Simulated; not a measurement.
# Migration barriers: interstitial O in TiO2 (Pbcn), charge state -2

Consider interstitial O in TiO2 (Pbcn), charge state -2. Method: PBE, PAW (plane waves to 420 eV).

Settings: 96 host sites, the relaxed PBE lattice, the Γ point alone, smearing 0.01 eV, spin-restricted, no image-charge correction. Energies are static. The charge state is imposed; whether it is stable for some Fermi level was not computed. Sites that were not tried may lie lower.

Barriers: single points on a 2×2×2 k-point mesh shifted by half a step at the bands' geometries (they differ from the bands' own by up to 0.05 eV, and are uncertain by about as much).

```tsv
Route	Start site over the lowest site run (eV)	Hop (Å)	Forward barrier (eV)	Backward barrier (eV)	Neighbours at the start	Neighbours at the saddle	Saddle order	Forward, on the band's own sampling (eV)
several atoms move together, O the farthest	0.00	0.89	0.25	0.25	O at 2.11, 2 O at 2.23, O at 2.51, O at 2.55, O at 2.57; Ti at 2.01, Ti at 2.08, Ti at 2.10, Ti at 2.14 Å	2 O at 2.19, 2 O at 2.39; Ti at 2.02, 2 Ti at 2.11, 2 Ti at 2.43 Å	not checked, on a symmetry element	0.27
several atoms move together, O the farthest	0.00	1.00	0.46	0.11	O at 2.11, O at 2.35, 2 O at 2.37; Ti at 2.06, 2 Ti at 2.09, Ti at 2.10 Å	O at 2.16, 2 O at 2.26, O at 2.54; Ti at 1.96, Ti at 1.96, Ti at 2.07 Å	not checked	0.41
```

Paths come from CI-NEB runs. Of the routes that converged and passed our checks, the lowest saddle point lies 0.25 eV above the lowest of the sites run (several atoms move together, O the farthest); other sites, such as split forms, and other routes may lie lower. A band can be held on a symmetry element, so unchecked saddle points there may be too high.
